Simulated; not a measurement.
Input and output of a zone-centre phonon calculation for CsLiBr2 (P4/nmm, 8 atoms in the cell).

Computed with LDA (PW92), default PAW files made with PBE (plane waves).

```
CsLiBr2
1.0
    5.20715     0.00000     0.00000
    0.00000     5.20715     0.00000
    0.00000     0.00000     9.97971
Cs Li Br
2 2 4
Direct
  0.00000   0.50000   0.30003
  0.50000   0.00000   0.69997
  0.50000   0.00000   0.08248
  0.00000   0.50000   0.91752
  0.00000   0.50000   0.66592
  0.50000   0.00000   0.33408
  0.00000   0.00000   0.00000
  0.50000   0.50000   0.00000
```

Reference input (self-consistent single point, DFT, LDA (PW92), plane waves, default PAW files made with PBE): basis.ecutwfc = 420 eV; kpoints.mp_grid.grid = 5 5 3; hamiltonian.xc = lda; hamiltonian.pseudopotentials = {kind: paw} (the program's default PAW files); scf.occupations.method = fermi_dirac; scf.occupations.width = 0.05 eV. This run's input differs from it in these lines:

Input:
```diff
@@ -23,7 +23,8 @@
 scf:
-  occupations: { method: fermi_dirac, width: 0.05 }
-output:
-  forces: true
-  eigenvalues: true
-  stress: true
+  occupations: { method: fixed }
+  convergence: { dr2_threshold: 1.0e-03 eV }
+phonons:
+  method: dfpt
+  dielectric: true
+  rigid_motions: translations
```

Output, abridged:

```
SCF iter   1: F=—  HF=-22201.905340 eV  |F-HF|=—  |Δ(HF+E_count)|=         —  Δρ=3.88e-3  dr2=2.53e-2  ethr=1.77e-3  ⟨swp⟩=5.5  Hψ=3263  notcnv=0  defer=123
all-band conjugate gradients solve this SCF's bands
preconditioner: auto → Resta (q_TF=auto, 2.073 Å⁻¹)
SCF iter   2: F=—  HF=-22201.892883 eV  |F-HF|=—  |Δ(HF+E_count)|=   1.25e-2  Δρ=2.06e-3  dr2=8.60e-3  ethr=4.87e-5  ⟨swp⟩=2.8  Hψ=1723  notcnv=0  defer=143
   [... lines left out ...]
iter 5 did not close the SCF: its close was put off for the readings that it lacked (scf_convergence_deferred on its scf_iter line)
SCF iter   5: F=-22201.889956 eV  HF=-22201.889955 eV  |F-HF|=1.19e-6  |Δ(HF+E_count)|=   6.65e-6  Δρ=1.92e-5  dr2=1.82e-6  ethr=6.37e-8  ⟨swp⟩=2.2  Hψ=1252  notcnv=0  defer=144
SCF iter   6: F=-22201.889956 eV  HF=-22201.889956 eV  |F-HF|=7.83e-9  |Δ(HF+E_count)|=   1.40e-6  Δρ=4.67e-6  dr2=1.04e-7  ethr=3.50e-9  ⟨swp⟩=22.2  Hψ=9623  notcnv=0
SCF 1 converged in 6 iterations: F = -22201.889956 eV  dr2 = 1.04e-7
DFPT response loops at Γ: preconditioner auto → Resta (q_TF=auto, 2.073 Å⁻¹)  ε∞=3.9 (no band partly filled) …
── the response to a field inside a basis, on 6×6×4 k-points: an SCF that follows is theirs, and a resumed run solves both again ──
Crystal: 8 atoms, lattice volume = 270.594 Å³
Bands: 27, of which v1, the nominal top of the filled ones, is band 26 counted from 1 (25 counted from 0)
k-points: 12 of 144
Initial density: handed on by an earlier stage of this run
Initial wavefunctions: pseudopotential atomic-orbital guess (no wavefunctions were taken with the density)
Eigensolver: Dense (12 Hₖ)
   [... lines left out ...]
Free energy (F): -22201.889956 eV
Fermi energy:    1.588851 eV
   [... lines left out ...]
         25.48      2             0.0000
         36.67      1             0.7516
         39.51      1             0.0000
   [... 14 lines left out ...]
  optical modes at Γ + LO–TO along q̂ = [0.0000, 0.0000, 1.0000]:
      ω (cm⁻¹)  modes    IR ((D/Å)²/amu)
         25.48      2             0.0000
         36.67      2             1.5032
         39.51      1             0.0000
   [... 11 lines left out ...]
```

The run held two SCFs, which took 9 iterations in all (6 for the first). The program worked to a threshold of 1e-7 eV, tighter than the 1e-3 eV set in the input.  The full log also holds: “iter 4 did not close the SCF: its close was put off for the readings that it lacked (scf_convergence_deferred on its scf_iter line)”. The full log also holds: “iter 5 did not close the SCF: its close was put off for the readings that it lacked (scf_convergence_deferred on its scf_iter line)”.

Summary of the result:
| Quantity | Value |
|---|---|
| Free energy E − TS (on the zero of these files) | -22201.8900 eV |
| Top of the valence band (on the code's own zero) | 1.59 eV |
| Gap on the k-point mesh | 3.93 eV |
| Zone-centre frequencies (cm⁻¹; negative means imaginary) | 0, 0, 0, 25, 25, 37, 37, 40, 44, 48, 57, 57, 59, 59, 75, 91, 102, 102, 154, 154, 154, 154, 306, 322 |
| ε∞, field response solved on 6×6×4 k-points and susceptibility summed on 10×10×6 (xx, yy, zz) | 2.97, 2.97, 2.86 |
| Born charges from the same field response (mean of the diagonal, e) | Cs 1.29, Cs 1.29, Li 1.12, Li 1.12, Br -1.20, Br -1.20, Br -1.21, Br -1.21 |

The starting cell comes from a database of computed structures (which also holds hypothetical and non-ambient phases and stackings), without a prior relaxation at this level. Its lattice was rescaled by up to half a per cent. The frequencies listed for the zone centre hold no LO-TO term.

Cost on one core of a shared machine: roughly 5 min.
